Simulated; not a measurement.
# YNi2B2C: magnetic orders

The parent structure is YNi₂B₂C (space group I4/mmm, No. 139; a = 3.5015 Å, c = 10.3301 Å; non-magnetic; a cell from a computed database, its experimental status unchecked).

Each order is relaxed in cell and atoms; arrows give the starting signs on the magnetic atoms.

All numbers come from PBEsol (PAW, spin-orbit coupling left out).

| change | c/a ratio | lattice parameter a |
|---|---|---|
| base | 2.950 | 3.502 Å |
| ↑↓↓↑ start, q = (0, 1/2, 0), 12 atoms | ___ | 3.503 Å |
| ↑↓↓↑ start, q = (1/2, 1/2, 1/2), 12 atoms | 2.952 | 3.501 Å |
| non-magnetic | 2.950 | 3.502 Å |
| ↑↓↓↑ start, q = (0, 0, 1/2), 12 atoms | ___ | 3.503 Å |
| ↑↓ start, q = (0, 0, 0), 6 atoms | 2.950 | 3.501 Å |
| ↑↓↑↓ start, q = (1/2, 1/2, 1/2), 12 atoms | 2.952 | 3.501 Å |

### Question
What belongs in the blanks?

### Answer

- ↑↓↓↑ start, q = (0, 1/2, 0), 12 atoms, c/a ratio: 2.946
- ↑↓↓↑ start, q = (0, 0, 1/2), 12 atoms, c/a ratio: 2.947

No phonon test of stability was made. Seeded moments were not kept for ↑↓↓↑ start, q = (0, 1/2, 0), 12 atoms, the base, ↑↓↓↑ start, q = (1/2, 1/2, 1/2), 12 atoms and ↑↓↓↑ start, q = (0, 0, 1/2), 12 atoms and more. The final runs are not spin-polarised. An odd electron count without spin: YNi2B2C.
